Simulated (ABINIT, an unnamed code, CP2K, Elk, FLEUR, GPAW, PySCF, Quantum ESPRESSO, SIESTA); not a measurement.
**KCl (Fm-3m, 2 atoms in the cell) computed with different codes at matched settings**

Self-consistent single point.

```yaml
crystal:
  lattice:
    - [0.00000, 3.14500, 3.14500]
    - [3.14500, 0.00000, 3.14500]
    - [3.14500, 3.14500, 0.00000]
  atoms:
    - { symbol: K, position: [0.00000, 0.00000, 0.00000] }
    - { symbol: Cl, position: [0.50000, 0.50000, 0.50000] }
```

Shared settings, as the unnamed code writes them: kpoints.mp_grid.grid = 6 6 6; scf.occupations.method = fermi_dirac; scf.occupations.width = 0.05 eV. Potentials and cutoffs stand in the table.

| code | model | pressure (GPa) | gap on the mesh (eV) | cutoff |
|---|---|---|---|---|
| ABINIT | LDA (PW92), PAW (JTH v2.0 LDA PAW) | -1.83 | 4.745 | 707 eV |
| SIESTA | LDA PW92, numerical atomic orbitals DZP, PseudoDojo LDA standard norm-conserving potentials (rewritten from UPF to PSML) | -1.59 | 4.599 | grid 350 Ry |
| unnamed code | LDA (PW92), default PAW files made with PBE | -1.94 | 4.748 | 420 eV |
| GPAW | LDA (Perdew-Wang 92), GPAW PAW datasets LDA (gpaw-data 1.0.1) | -2.02 | 4.752 | 600 eV |
| PySCF | LDA, Gaussian basis gth-dzvp-molopt-sr, GTH pseudopotentials gth-pade, FFT density fitting with multigrid | – | 4.771 | grid 60 Ha |
| FLEUR | LDA (Perdew-Zunger), all-electron FLAPW (FLEUR), scalar-relativistic valence | – | 4.871 | Kmax 3.8 1/bohr |
| Quantum ESPRESSO | LDA (PZ), GBRV 1.5 ultrasoft (LDA) pseudopotentials | -2.62 | 4.746 | 40 Ry |
| Elk | LDA (PW92), all-electron FP-LAPW, Elk's shipped species files, APW+lo basis with extra local orbitals | – | 4.752 | rgkmax 8 |
| CP2K | LDA (Pade form), GPW, DZVP-MOLOPT-SR-GTH basis, GTH-PADE potentials (GTH_POTENTIALS) | -1.78 | 4.765 | grid 500 Ry |

A dash marks a value that a program does not give, or that is left out as unsure.

Gaps are read on the mesh.

The spread over the programs that give each value: pressure within 1.03 GPa; gap on the mesh within 0.272 eV.

SIESTA, PySCF and CP2K use small atom-centred bases, whose incompleteness enters pressures, forces and empty levels differently from a plane-wave cutoff. FLEUR and Elk treat all electrons, but the usual bases taken here (sphere radii, linearisation, local orbitals, empty states) were not tested for convergence, so the values are no reference for the others. The unnamed code's pressure is given at a fixed set of plane waves, as the other plane-wave codes print theirs. The same LDA comes in different parametrisations, which differ slightly. In the gap, SIESTA (by 0.148) and FLEUR (by 0.124) lie more than 0.12 eV from the median of the plane-wave programs.

The starting cell has typed, rounded lattice constants, without a prior relaxation at this level.

Keys are those of the unnamed code.
